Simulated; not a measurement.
Method: PBE (plane waves to 420 eV, PAW).

Planar average of the electrostatic potential across the slab, in eV from the highest filled level, for a constructed model of the (0001) surface of wurtzite CdSe (in the relaxation 3 Cd–O bonds formed; 1 O–Se bonds broke), Cd-terminated, 2x2 O adatom at T4 (bottom of the slab: 2 H on 4 bottom sites):

```
z (Å)  V (eV)
-----  ------
4.24     4.79
4.52     4.79
4.80     4.79
5.08     4.79
5.37     4.79
5.65     4.79
5.93     4.79
6.21     4.79
6.50     4.79
6.78     4.78
7.06     4.76
7.34     4.73
7.63     4.64
7.91     4.44
8.19     3.92
8.47     2.91
8.75     1.92
9.04     0.91
9.32    -0.69
9.60    -2.25
9.88    -4.08
10.17   -5.10
10.45   -5.07
10.73   -4.08
11.01   -2.05
11.30    0.10
11.58    2.21
11.86    3.24
12.14    3.26
12.43    1.88
12.71   -0.13
12.99   -1.40
13.27   -2.95
13.56   -4.77
13.84   -5.66
14.12   -4.64
14.40   -2.86
14.69   -1.04
14.97    1.09
15.25    2.85
15.53    3.43
15.81    2.93
16.10    0.87
16.38   -1.12
16.66   -2.25
16.94   -3.15
17.23   -4.15
17.51   -4.17
17.79   -2.76
18.07   -1.51
18.36   -0.36
18.64    0.82
18.92    1.92
19.20    2.56
19.49    2.57
19.77    1.68
20.05   -0.42
20.33   -2.01
20.62   -3.56
20.90   -4.84
21.18   -5.17
21.46   -3.87
21.75   -1.33
22.03    0.47
22.31    1.88
22.59    2.85
22.88    3.73
23.16    4.53
23.44    4.89
23.72    5.02
24.00    5.07
24.29    5.09
24.57    5.10
24.85    5.11
25.13    5.11
25.42    5.11
25.70    5.11
25.98    5.11
26.26    5.11
26.55    5.11
26.83    5.11
```

Slab: 35 atoms, 14.3 Å thick at the start with caps and adatoms; k 3x3x1, smearing 0.025 eV, dipole-corrected; 8 atoms held, the rest relaxed; held to the start's symmetry, so lower structures may exist; no spin, no spin-orbit, no U. In PBE it lies 0.09 eV a 1x1 cell over the lowest computed structure of the same composition (2x2 O adatom at H3).

The surface cell has an area of 66.54 Å². What dipole along the normal does the step between the two vacuum levels imply?

the top vacuum level lies 0.32 eV above the bottom one; p = −ε₀ A ΔV (ε₀ = 0.005526 e/(V·Å)) gives -0.12 e·Å a cell.
